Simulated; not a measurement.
## How far to go with the k-point mesh: PdIn (P4mm, 2 atoms in the cell)

```
PdIn
1.0
    3.25975     0.00000     0.00000
    0.00000     3.25975     0.00000
    0.00000     0.00000     3.25975
In Pd
1 1
Cartesian
  1.62987   1.62987   1.67988
  0.00000   0.00000   0.00000
```

Level of theory: PBE (plane waves, PAW).

Base settings: basis.ecutwfc = 420 eV; kpoints.mp_grid.grid = 10 10 10; hamiltonian.xc = pbe; hamiltonian.pseudopotentials = {kind: paw} (the program's default PAW files); scf.occupations.method = gaussian; scf.occupations.width = 0.1 eV.

The second cell is the first with its lattice scaled by 0.98.

Only quantities that move along the ladder and can be compared are tabulated.

The count of work is k-points × plane waves × bands × iterations; it is no time. Core times come from one kind of shared machine, to one figure; runs under 30 s give none.

The starting cell has typed, rounded lattice constants, without a prior relaxation at this level. Its lattice was rescaled by up to half a per cent. One atom was moved a little off its site on purpose. Spin polarisation is off. In the base run, with a pressure of about 6 GPa the cell is away from its equilibrium volume at this level. The program's pressure includes its estimate of the finite-basis (Pulay) stress.

```tsv
kpoints.mp_grid.grid	free energy less the last step's (meV/atom)	energy of the compressed cell less the first (meV/atom)	pressure (GPa)	largest difference of a force vector from the last step's (eV/Å)	count of work / last	core time / last (rough)
2 2 2	-20.38	40.56	1.42	0.050	0.0023	–
3 3 3	85.21	59.62	4.56	0.013	0.0023	–
4 4 4	5.10	65.93	5.50	0.014	0.0069	–
5 5 5	2.76	69.29	6.09	0.001	0.0069	–
6 6 6	15.04	65.32	5.59	0.002	0.015	–
7 7 7	-5.89	64.50	5.56	0.001	0.015	–
8 8 8	0.12	63.91	5.29	0.000	0.029	–
9 9 9	5.61	64.38	5.37	0.001	0.029	–
10 10 10	0.72	65.23	5.53	0.000	0.048	–
11 11 11	-1.66	63.67	5.25	0.000	0.048	–
12 12 12	0.80	64.34	5.36	0.001	0.075	–
13 13 13	0.77	63.93	5.33	0.000	0.075	–
14 14 14	-0.04	63.72	5.29	0.001	0.11	–
18 18 18	0.40	64.06	5.34	0.000	0.21	0.3
20 20 20	-0.03	63.73	5.29	0.001	0.28	0.4
22 22 22	-0.08	64.06	5.34	0.000	0.36	–
24 24 24	0.04	63.91	5.32	0.000	0.45	0.8
27 27 27	0.09	64.01	5.33	0.000	0.57	0.7
30 30 30	0.08	63.93	5.33	0.000	0.84	2
33 33 33	0.00	63.95	5.32	0.000	1.0	1
```

Coarsest kpoints.mp_grid.grid that holds the pressure within 0.1 GPa of the last step, with all finer ones: 11 11 11, at 0.048 of the last step's count of work; the step before is off by 0.21 GPa.

Coarsest kpoints.mp_grid.grid that holds the free energy within 1 meV/atom of the last step, with all finer ones: 12 12 12, at 0.075 of the last step's count of work; the step before is off by 1.7 meV/atom.

Coarsest kpoints.mp_grid.grid that holds the forces within 0.02 eV/Å of the last step, with all finer ones: 3 3 3, at 0.0023 of the last step's count of work; the step before is off by 0.050 eV/Å.

The energy difference between the two cells stays within 1 meV/atom of the last step's from 11 11 11 on, the total only from 12 12 12 on: much of the error is common to both cells and cancels.

Keys are those of the program.
